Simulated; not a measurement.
## Au-slab (3×3) on MoS2 (√7×√7), started at parallel, no shift (MoS2 trigonal-prismatic (1H); layers strained to one cell); the local minimum reached from a spacing of 2.9 Å, and another start can end elsewhere

The numbers are results of PBE+D3(BJ) (plane waves to 420 eV, PAW), not measurements. Spin–orbit coupling is left out; the runs are not spin-polarised. Its k-point mesh 5×5×1, Fermi–Dirac width 0.05 eV. A dipole correction is on.

| Property | Value |
|---|---|
| height of the lowest Au atom above the highest S atom | 2.71 Å |
| step of the vacuum level across the stack (top less bottom) | +0.54 eV |
| in-plane strain of Au-slab against the same thin slab relaxed alone | -1.3 % |
| interaction energy of the frozen layers | -52.9 meV/Å² |
| interaction energy without the D3 term at this geometry | +6.1 meV/Å² |
| work functions of the lower and upper faces | 4.89 and 5.43 eV |
| estimate of the barrier from a rigid shift of the sheet's edges | withheld, since binding this strong or this close can mix the sheet's bands with the metal's |
| work function of the free Au-slab face | 5.31 eV |
| electron barrier by the Schottky–Mott rule, from the layers frozen as in the stack | 1.16 eV |

```yaml
crystal:
  lattice:
    - [8.34465, 0.00000, 0.00000]
    - [-4.17233, 7.22668, 0.00000]
    - [0.00000, 0.00000, 31.12100]
  atoms:
    - { symbol: S, position: [0.23834, 0.04748, 0.28568] }
    - { symbol: S, position: [0.38067, 0.47636, 0.28579] }
    - { symbol: S, position: [0.52364, 0.90431, 0.28579] }
    - { symbol: S, position: [0.66667, 0.33333, 0.28575] }
    - { symbol: S, position: [0.80914, 0.76166, 0.28568] }
    - { symbol: S, position: [0.95252, 0.19086, 0.28568] }
    - { symbol: S, position: [0.09569, 0.61933, 0.28579] }
    - { symbol: Mo, position: [0.19046, 0.23776, 0.33606] }
    - { symbol: Mo, position: [0.33333, 0.66667, 0.33630] }
    - { symbol: Mo, position: [0.47638, 0.09504, 0.33612] }
    - { symbol: Mo, position: [0.61867, 0.52362, 0.33612] }
    - { symbol: Mo, position: [0.76224, 0.95270, 0.33606] }
    - { symbol: Mo, position: [0.90496, 0.38133, 0.33612] }
    - { symbol: Mo, position: [0.04730, 0.80954, 0.33606] }
    - { symbol: S, position: [0.23808, 0.04667, 0.38640] }
    - { symbol: S, position: [0.38040, 0.47461, 0.38649] }
    - { symbol: S, position: [0.52539, 0.90579, 0.38649] }
    - { symbol: S, position: [0.66667, 0.33333, 0.38637] }
    - { symbol: S, position: [0.80859, 0.76192, 0.38640] }
    - { symbol: S, position: [0.95333, 0.19141, 0.38640] }
    - { symbol: S, position: [0.09421, 0.61960, 0.38649] }
    - { symbol: Au, position: [0.00000, 0.00000, 0.47783] }
    - { symbol: Au, position: [0.00040, 0.33198, 0.47680] }
    - { symbol: Au, position: [0.00021, 0.66542, 0.47673] }
    - { symbol: Au, position: [0.33158, 0.99960, 0.47680] }
    - { symbol: Au, position: [0.33458, 0.33479, 0.47673] }
    - { symbol: Au, position: [0.33333, 0.66667, 0.47909] }
    - { symbol: Au, position: [0.66521, 0.99979, 0.47673] }
    - { symbol: Au, position: [0.66667, 0.33333, 0.47362] }
    - { symbol: Au, position: [0.66802, 0.66842, 0.47680] }
    - { symbol: Au, position: [0.11160, 0.22257, 0.55890] }
    - { symbol: Au, position: [0.11078, 0.55496, 0.55933] }
    - { symbol: Au, position: [0.11097, 0.88840, 0.55890] }
    - { symbol: Au, position: [0.44504, 0.22267, 0.55749] }
    - { symbol: Au, position: [0.44504, 0.55582, 0.55933] }
    - { symbol: Au, position: [0.44418, 0.88922, 0.55933] }
    - { symbol: Au, position: [0.77733, 0.22237, 0.55749] }
    - { symbol: Au, position: [0.77763, 0.55496, 0.55749] }
    - { symbol: Au, position: [0.77743, 0.88903, 0.55890] }
    - { symbol: Au, position: [0.22222, 0.11111, 0.63791] }
    - { symbol: Au, position: [0.22222, 0.44444, 0.63871] }
    - { symbol: Au, position: [0.22222, 0.77778, 0.63871] }
    - { symbol: Au, position: [0.55556, 0.11111, 0.63762] }
    - { symbol: Au, position: [0.55556, 0.44444, 0.63762] }
    - { symbol: Au, position: [0.55556, 0.77778, 0.63871] }
    - { symbol: Au, position: [0.88889, 0.11111, 0.63791] }
    - { symbol: Au, position: [0.88889, 0.44444, 0.63762] }
    - { symbol: Au, position: [0.88889, 0.77778, 0.63791] }
    - { symbol: Au, position: [0.00000, 0.00000, 0.72079] }
    - { symbol: Au, position: [0.00000, 0.33333, 0.72101] }
    - { symbol: Au, position: [0.00000, 0.66667, 0.72100] }
    - { symbol: Au, position: [0.33333, 0.00000, 0.72101] }
    - { symbol: Au, position: [0.33333, 0.33333, 0.72100] }
    - { symbol: Au, position: [0.33333, 0.66667, 0.72165] }
    - { symbol: Au, position: [0.66667, 0.00000, 0.72100] }
    - { symbol: Au, position: [0.66667, 0.33333, 0.72044] }
    - { symbol: Au, position: [0.66667, 0.66667, 0.72101] }
```
